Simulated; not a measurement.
GeSe₂ (I-42d, No. 122, 6 atoms in the cell; start mp-10074), treated with G0W0@PBEsol (plane waves, hard PAW, contour deformation).

The cell is the one relaxed with PBEsol. Conventional cell: a = 5.7995 Å, b = 5.7995 Å, c = 9.5904 Å, α = 90.00°, β = 90.00°, γ = 90.00°.

The quasiparticle gap at Γ at a fixed k mesh 2×2×2:

```json
[
 {"response cutoff": "105 eV, 724 empty bands", "value (eV)": "2.548"},
 {"response cutoff": "140 eV, 1115 empty bands", "value (eV)": "2.543"},
 {"response cutoff": "175 eV, 1558 empty bands", "value (eV)": "2.538"},
 {"response cutoff": "210 eV, 2047 empty bands", "value (eV)": "2.535"}
]
```

Taking the value to converge with the response cutoff E as E^(−3/2), extrapolate from the last two rows.

With y = y∞ + c/w and weights w = 2315 and 3043 for the last two rows, y∞ = (w2 y2 − w1 y1)/(w2 − w1) = (3043 × 2.535 − 2315 × 2.538)/728 = 2.525 eV, which lies 0.010 beyond the last row. Successive pairs of rows give 2.534, 2.525, 2.525. The limit also hangs on the law assumed, so its last digits aren't firm.

The other settings are not extrapolated, so this is the limit in one setting alone.

At the last cutoff the smallest gap on this mesh is 2.25 eV, with an edge away from Γ.

Spin–orbit coupling is not included.

Note: filled d or f shells below the valence bands can shift G0W0 gaps through exchange with them, which wasn't tested here.

A start named mp-… is a Materials Project structure, which need not be a measured phase.
